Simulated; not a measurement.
Consider this model of amorphous Si24O48H2.

```xyz
74
Lattice="10.3479 0.0000 0.0000 0.0000 10.3479 0.0000 0.0000 0.0000 10.3479" Properties=species:S:1:pos:R:3 pbc="T T T"
Si     9.0346     3.3062     3.0938
Si     5.2540     7.3827     0.8488
Si     9.8885     3.2823     9.3200
Si     6.7324     4.8992    10.1267
Si     1.1398     1.6726     3.6561
Si     1.2743     0.8808     9.0395
Si     4.9040     6.0099     3.6998
Si     9.3446     9.3194     8.1640
Si     3.1498     9.0411     9.6094
Si     8.0649     5.8825     4.6245
Si     3.4450     3.5182     4.1405
Si     2.2225     5.9105     5.0948
Si     3.9861     0.7908     7.8950
Si     5.0773     9.9227     5.2261
Si     2.5582     9.9409     5.2995
Si     9.6524     9.8661     3.0081
Si     1.4507     7.7742     7.2694
Si    10.0476     6.8273     3.3281
Si     7.9905     4.1240     7.2208
Si     9.5992     5.2943     0.9145
Si     5.7243     2.2531     6.0602
Si     7.6183     9.5998     0.5200
Si     7.4456     2.2436     0.7687
Si     7.3465     8.2105     6.3993
O      8.6630     2.5565    10.0919
O      8.2803     9.4972     6.9175
O      9.3672     3.4104     7.7722
O      8.5056     9.2567     9.5411
O      2.4856     1.3444     8.0214
O     10.1752     6.6171     1.6451
O      3.7093     6.5543     4.7308
O      1.6143     0.8448     5.0182
O      0.5747     0.5422     2.6078
O      6.0165     0.8791     5.1830
O      0.8150     2.3083     9.6386
O      5.9079     8.6813     5.7158
O      3.7928     9.6527     4.2077
O      5.5483     6.0245    10.2999
O      2.5598     8.0951     8.4184
O     10.2361     2.6425     4.0064
O      8.0055     2.2741     2.3058
O      4.5219     2.9026     5.2096
O      1.6962     8.8016     5.9958
O      3.8475     8.1065     0.3689
O      4.3049     4.5360     3.1955
O      6.4707     8.4654     0.7310
O      6.9283     7.4531     7.7726
O      2.3861     4.2897     5.1091
O      1.9382    10.0938    10.0513
O      8.6780     9.6347     1.7361
O      6.3345     3.4287     0.4312
O      1.7270     6.3215     6.6140
O      3.8471    10.2815     6.4296
O      5.0041     6.9852     2.3961
O      8.7907     0.1908     4.2163
O      2.5510     2.4473     3.2536
O     10.2683     4.7947     9.8455
O      7.0698     3.0394     6.3974
O      4.3447    10.0332     9.0107
O      9.8914     4.0499     1.9199
O      5.1441     1.8449     7.5669
O      8.3423     5.3219     6.2227
O      8.1558     7.5191     5.2087
O      0.0321     0.2450     8.1991
O      6.8946     0.7360     0.4361
O      8.0012     5.5049     0.6107
O     10.2998     8.4591     3.4611
O      7.1015     4.7221     8.5145
O      1.1237     6.2772     3.9775
O      8.1373     4.3096     3.9376
O      6.3515     5.9537     4.3990
O     10.2970     7.9958     7.8776
H      6.9177     6.4792     7.8181
H      8.8650    10.1779     5.1174
```

Level of theory: PBE, scalar-relativistic without spin-orbit coupling (plane waves to 420 eV, PAW). The usual formal charges leave 2 electrons over, so the level spacing at the Fermi energy parts defect or band states and needn't be the band gap.

Preparation: random packing, a CHGNet melt and quench, and a DFT relaxation. O atoms were pushed apart under 1.9 Å during the dynamics, to hinder bonds among them. The hot cell was widened where its pressure passed 15 GPa and brought back towards the set density. It is the lowest in DFT energy of 2 quenches. It is a model cell: composition and starting density were chosen by hand, and all elements were melted together. No dispersion term was used. A short ab initio anneal came between quench and relaxation. Its density started from a set value of 2.16 and ended at 2.16 g/cm³. The quench (nominally 390 K/ps over its main leg) was far faster than any real one, so the model tends to hold more defects than a real film. Values belong to this one cell and scatter from quench to quench. The volume was held where the preparation left it, at a PBE pressure of 0.1 GPa. Stress components on the final sampling reach 1.8 GPa. Cycles of charging lowered its energy after that relaxation.

Cut-offs for bonds: Si-Si 2.60 Å, Si-O 1.94 Å, Si-H 1.70 Å, O-O 1.58 Å, O-H 1.16 Å, H-H 0.90 Å. Two cations that share two anions don't count as bonded, nor two that share one unless they lie closer than Si-Si 2.38 Å.

### Question
Give the coordination numbers, mean bond lengths and angles.

### Answer

| Quantity | Result |
|---|---|
| Mean coordination of Si by anions | 3.96 (1 with 3, 23 with 4); 2 close contacts or bonds to cations besides |
| Mean coordination of O | 2.02 (47 with 2, 1 with 3) |
| Mean coordination of H | 1.00 (2 with 1) |
| Mean Si-O bond | 1.644 Å (spread 0.034 Å, 95 counted) |
| Mean Si-Si bond | 2.550 Å (spread 0.000 Å, 1 counted) |
| Mean O-H bond | 0.974 Å (spread 0.001 Å, 2 counted) |
| Bond angle at Si | mean 109.2°, spread 9.0° |
| Bond angle at O | mean 136.6°, spread 17.4° |

### Question
Which atoms depart from the most common coordination of their element, if Si-Si bonds are counted along with those to anions?

### Answer
Si10 has 5 (O62 1.72 Å, O70 1.72 Å, O71 1.73 Å, O63 1.74 Å, Si18 2.55 Å); O53 has 3 (Si13 1.70 Å, Si15 1.75 Å, Si14 1.76 Å).
